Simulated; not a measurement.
Si: response to strain

Base system: Si in the diamond structure (space group Fd-3m, No. 227).

```
Si
1.0
    0.00000     2.72216     2.72216
    2.72216     0.00000     2.72216
    2.72216     2.72216     0.00000
Si
2
Direct
  0.00000   0.00000   0.00000
  0.25000   0.25000   0.25000
```

Cartesian axes are those of the cell as printed.

Strains are applied to the cell and any free atomic positions relax.

All numbers come from r2SCAN (PAW, no spin-orbit coupling).

Notes on the quantities. pressure: mean of the normal stresses, compression positive.

| variant | smallest direct gap | hole mass | band gap | electron mass | pressure |
|---|---|---|---|---|---|
| base | 2.74 eV | – | 0.78 eV | 0.91 mₑ along k, 0.19 mₑ across (off the special points) | 0.0 kbar |
| uniaxial strain ε_zz = −3.00 % | 2.52 eV | 0.19 mₑ along z, 0.23 mₑ across (at Γ) | 0.38 eV | 0.89 mₑ along k, 0.19 mₑ across (off the special points) | 31.1 kbar |
| uniaxial strain ε_zz = −2.50 % | 2.56 eV | 0.18 mₑ along z, 0.23 mₑ across (at Γ) | 0.45 eV | 0.89 mₑ along k, 0.19 mₑ across (off the special points) | 25.6 kbar |
| uniaxial strain ε_zz = −2.00 % | 2.60 eV | 0.18 mₑ along z, 0.24 mₑ across (at Γ) | ___ | 0.89 mₑ along k, 0.19 mₑ across (off the special points) | 20.3 kbar |
| uniaxial strain ε_zz = −1.50 % | 2.63 eV | 0.18 mₑ along z, 0.24 mₑ across (at Γ) | 0.58 eV | 0.90 mₑ along k, 0.19 mₑ across (off the special points) | 15.0 kbar |
| uniaxial strain ε_zz = −1.00 % | 2.67 eV | 0.18 mₑ along z, 0.24 mₑ across (at Γ) | ___ | 0.90 mₑ along k, 0.19 mₑ across (off the special points) | 9.9 kbar |
| uniaxial strain ε_zz = −0.50 % | 2.70 eV | 0.17 mₑ along z, 0.25 mₑ across (at Γ) | 0.71 eV | 0.91 mₑ along k, 0.19 mₑ across (off the special points) | 4.9 kbar |

Task: What belongs in the blanks?

Result: 
- uniaxial strain ε_zz = −2.00 %, band gap: 0.51 eV
- uniaxial strain ε_zz = −1.00 %, band gap: 0.64 eV

Masses are band curvatures over ±0.01 Å⁻¹ around the edge. Along k means along the line from Γ to the band edge. Whether these cells are dynamically stable was not tested. k-point labels follow each cell's own Brillouin zone.
